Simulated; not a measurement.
ZnS (I-4m2), PBEsol with spin-orbit coupling, rigid bands run with an electronic-structure code: Condition of this run: biaxial stress xx = yy = -1 GPa (compression positive) (the target of the relaxation). band gap 1.99 eV, N_c = 1.87e18 cm⁻³ and N_v = 1.83e19 cm⁻³ at 300 K, conductivity masses along y (a = (0.00, 2.71, 2.64) Å; b = (2.71, 0.00, 2.64) Å; c = (2.71, 2.71, 0.00) Å) of 0.178 mₑ (electrons) and 0.788 mₑ (holes). Take k_BT = 0.02585 eV.

Task: What thermal injection velocity √(2k_BT/πm) limits a ballistic channel along the direction named?

Result: 1.28e7 cm/s for electrons and 6.06e6 cm/s for holes, a ratio of √(m_h/m_e) = 2.10, for dilute carriers.

Task: A film of it is 5 nm thick, with its normal along the direction named. Estimate the confinement energies in an infinite well.

Result: ħ²π²/(2m t²) = 0.376 eV·nm²/(m/mₑ × t²) gives 84.5 meV for electrons and 19.1 meV for holes, so the gap would widen to about 2.09 eV. Finite barriers and nonparabolic bands lower this, and with several valleys or bands the heaviest mass along the normal sets the lowest level, not this average.

Task: Find the intrinsic carrier density and the intrinsic Fermi level.

Result: n_i = √(N_c N_v) exp(−E_g/2k_BT) = 5.85e18 × exp(−38.49) = 1.1e2 cm⁻³. The level lies (k_BT/2) ln(N_v/N_c) = 29 meV from mid-gap (positive towards the conduction band). Each 0.1 eV added to the gap lowers n_i by a factor of 6.9.

Rigid, parabolic bands with the computed gap; masses take one relaxation time for all states.
